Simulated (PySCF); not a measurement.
PySCF 2.14.0, CCSD (frozen core)/cc-pvdz: [SiH3]C1=C(Cl)[SiH2][SiH2]1, 13 atoms. The geometry is a generated start, not checked to be a minimum at this level.

```
Quantity                                              Result
-------------------------------  ---------------------------
task                                                    ccsd
basis                                                cc-pvdz
two-electron scheme              exact four-centre integrals
frozen core                                             true
mf.init_guess                                minao (default)
mf.DIIS                                      CDIIS (default)
mf.diis_space                                    8 (default)
mf.conv_tol                                  1e-09 (default)
basis functions (reference run)                          135
```

On 4 threads, 1 BLAS thread. Build: conda-forge: OpenMP (GNU), OpenBLAS with its own threads, libcint, Libxc. Single runs; times are not shown.

Values of mol.max_memory tried: 8000 MB, 4000 MB, 2000 MB, 1000 MB, 500 MB, 300 MB, 200 MB.

### Question
What happens as the memory setting falls?

### Answer
It runs down to 200 MB, the lowest tried, with the same result. At 8000 MB: SCF integrals in memory, transformation in memory. From 2000 MB down: SCF integrals in memory, transformation through a file. From 300 MB down: direct SCF, transformation through a file.

```
mol.max_memory                                                    path  peak memory
--------------  ------------------------------------------------------  -----------
8000 MB              SCF integrals in memory, transformation in memory      1.5 GiB
4000 MB              SCF integrals in memory, transformation in memory      1.5 GiB
2000 MB         SCF integrals in memory, transformation through a file      1.7 GiB
1000 MB         SCF integrals in memory, transformation through a file      1.7 GiB
500 MB          SCF integrals in memory, transformation through a file      1.7 GiB
300 MB                       direct SCF, transformation through a file      1.5 GiB
200 MB                       direct SCF, transformation through a file      1.4 GiB
```

Peak memory is the kernel's count for the largest process, libraries included and scratch files not. The peak passes the setting at 1000 MB, 500 MB, 300 MB, 200 MB: it is no hard cap.
